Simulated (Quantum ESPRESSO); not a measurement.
Output of a Quantum ESPRESSO run (abridged):

```
     Message from routine setup:
     using ibrav=0 with symmetry is DISCOURAGED, use correct ibrav instead
     G-vector sticks info
     --------------------
     sticks:   dense  smooth     PW     G-vecs:    dense   smooth      PW
     Sum        1627     809    313                26475     9373    2243

     bravais-lattice index     =            0
     lattice parameter (alat)  =       8.5542  a.u.
     unit-cell volume          =     272.8730 (a.u.)^3
     number of atoms/cell      =            3
     number of atomic types    =            2
     number of electrons       =        22.00
     number of Kohn-Sham states=           15
     kinetic-energy cutoff     =      40.0000  Ry
     charge density cutoff     =     320.0000  Ry
     scf convergence threshold =      1.0E-11
     mixing beta               =       0.3000
     number of iterations used =            8  plain     mixing
     Exchange-correlation= REVPBE
                           (   1   4   4   4   0   0   0)

     crystal axes: (cart. coord. in units of alat)
               a(1) = (  -0.354982   0.354982   0.864856 )
               a(2) = (   0.354982  -0.354982   0.864856 )
               a(3) = (   0.354982   0.354982  -0.864856 )

     reciprocal axes: (cart. coord. in units 2 pi/alat)
               b(1) = (  0.000000  1.408522  0.578131 )
               b(2) = (  1.408522  0.000000  0.578131 )
               b(3) = (  1.408522  1.408522  0.000000 )

     ./si_pbe_v1.uspp.F.UPF
     Pseudo is Ultrasoft + core correction, Zval =  4.0
     Using radial grid of  899 points,  6 beta functions with:
     Q(r) pseudized with  8 coefficients,  rinner =    0.900   0.900   0.900
                                                       0.900   0.900

     ./w_pbe_v1.2.uspp.F.UPF
     Pseudo is Ultrasoft + core correction, Zval = 14.0
     Using radial grid of  923 points,  8 beta functions with:
     Q(r) pseudized with  6 coefficients,  rinner =    1.350   1.350   1.350
                                                       1.350   1.350   1.350
                                                       1.350

     atomic species   valence    mass     pseudopotential
     Si                4.00    28.08500     Si( 1.00)
     W                14.00   183.84000     W ( 1.00)

     16 Sym. Ops., with inversion, found

   Cartesian axes

     site n.     atom                  positions (alat units)
         1        Si     tau(   1) = (   0.0000000   0.0000000   0.5789345  )
         2        Si     tau(   2) = (   0.0000000   0.0000000   1.1507771  )
         3        W      tau(   3) = (   0.0000000   0.0000000   0.0000000  )

     number of k points=   163  Marzari-Vanderbilt smearing, width (Ry)=  0.0200

     Number of k-points >= 100: set verbosity='high' to print them.

     Dense  grid:    26475 G-vectors     FFT dimensions: (  50,  50,  50)

     Smooth grid:     9373 G-vectors     FFT dimensions: (  36,  36,  36)

     Initial potential from superposition of free atoms

     starting charge      21.8983, renormalised to      22.0000

     negative rho (up, down):  6.213E-02 0.000E+00

     Self-consistent Calculation

     iteration #  1     ecut=    40.00 Ry     beta= 0.30
     Davidson diagonalization with overlap
     ethr =  1.00E-02,  avg # of iterations =  3.2

     Threshold (ethr) on eigenvalues was too large:
     Diagonalizing with lowered threshold

     Davidson diagonalization with overlap
     ethr =  1.90E-04,  avg # of iterations =  3.3

     negative rho (up, down):  6.303E-02 0.000E+00

     total energy              =    -178.44838769 Ry
     estimated scf accuracy    <       0.04660396 Ry

     iteration #  2     ecut=    40.00 Ry     beta= 0.30
     Davidson diagonalization with overlap
     ethr =  2.12E-04,  avg # of iterations =  1.0

     negative rho (up, down):  6.467E-02 0.000E+00

     total energy              =    -178.44626566 Ry
     estimated scf accuracy    <       0.01591635 Ry

     iteration #  3     ecut=    40.00 Ry     beta= 0.30
     Davidson diagonalization with overlap
     ethr =  7.23E-05,  avg # of iterations =  1.2

     negative rho (up, down):  6.597E-02 0.000E+00

     total energy              =    -178.44662654 Ry
     estimated scf accuracy    <       0.00247881 Ry

   [... 7 blocks of this kind left out ...]

     iteration # 11     ecut=    40.00 Ry     beta= 0.30
     Davidson diagonalization with overlap
     ethr =  1.19E-12,  avg # of iterations =  2.2

     negative rho (up, down):  6.621E-02 0.000E+00

     total energy              =    -178.44685152 Ry
     estimated scf accuracy    <          2.6E-11 Ry

     iteration # 12     ecut=    40.00 Ry     beta= 0.30
     Davidson diagonalization with overlap
     ethr =  1.16E-13,  avg # of iterations =  1.6

     negative rho (up, down):  6.621E-02 0.000E+00

     End of self-consistent calculation

     Number of k-points >= 100: set verbosity='high' to print the bands.

     the Fermi energy is    16.7253 ev

!    total energy              =    -178.44685152 Ry
     estimated scf accuracy    <          2.9E-12 Ry
     smearing contrib. (-TS)   =       0.00063647 Ry
     internal energy E=F+TS    =    -178.44748799 Ry

     The total energy is F=E-TS. E is the sum of the following terms:
     one-electron contribution =     -29.98155869 Ry
     hartree contribution      =      27.09767508 Ry
     xc contribution           =     -50.28644212 Ry
     ewald contribution        =    -125.27716226 Ry

     convergence has been achieved in  12 iterations

     negative rho (up, down):  6.621E-02 0.000E+00

     Forces acting on atoms (cartesian axes, Ry/au):

     atom    1 type  1   force =    -0.00000000   -0.00000000   -0.00368129
     atom    2 type  1   force =     0.00000000    0.00000000    0.00368129
     atom    3 type  2   force =     0.00000000    0.00000000    0.00000000

     Total force =     0.005206     Total SCF correction =     0.000001

     negative rho (up, down):  6.621E-02 0.000E+00
          total   stress  (Ry/bohr**3)                   (kbar)     P=       30.92
   0.00019778   0.00000000   0.00000000           29.09        0.00        0.00
   0.00000000   0.00019778   0.00000000            0.00       29.09        0.00
   0.00000000   0.00000000   0.00023510            0.00        0.00       34.58

   JOB DONE.
```

Question: What input produced this log?

Answer: Other spellings and defaults could give the same log, and not every line can be read from it. The input that was run (DFT, revPBE, plane waves, GBRV 1.5 ultrasoft (PBE) pseudopotentials):

```fortran
&CONTROL
   calculation = 'scf'
   prefix = 'scf'
   outdir = './work'
   pseudo_dir = './'
   tprnfor = .true.
   tstress = .true.
/
&SYSTEM
   ibrav = 0
   nat = 3
   ntyp = 2
   ecutwfc = 40
   ecutrho = 320
   occupations = 'smearing'
   smearing = 'cold'
   degauss = 0.019992
   input_dft = 'revpbe'
/
&ELECTRONS
   conv_thr = 1.0e-11
   mixing_beta = 0.3
/
ATOMIC_SPECIES
Si    28.0850  si_pbe_v1.uspp.F.UPF
W    183.8400  w_pbe_v1.2.uspp.F.UPF
ATOMIC_POSITIONS {crystal}
Si    0.3347000000    0.3347000000    0.0000000000
Si    0.6653000000    0.6653000000    0.0000000000
W     0.0000000000    0.0000000000    0.0000000000
K_POINTS {automatic}
12 12 12  0 0 0
CELL_PARAMETERS {bohr}
  -3.0366009097     3.0366009097     7.3981832916
   3.0366009097    -3.0366009097     7.3981832916
   3.0366009097     3.0366009097    -7.3981832916
```

The starting cell comes from a database of published, mostly measured structures (it also holds non-ambient and calculated ones), without a prior relaxation at this level. Spin polarisation is off. With a pressure of about 3 GPa the cell is away from its equilibrium volume at this level.
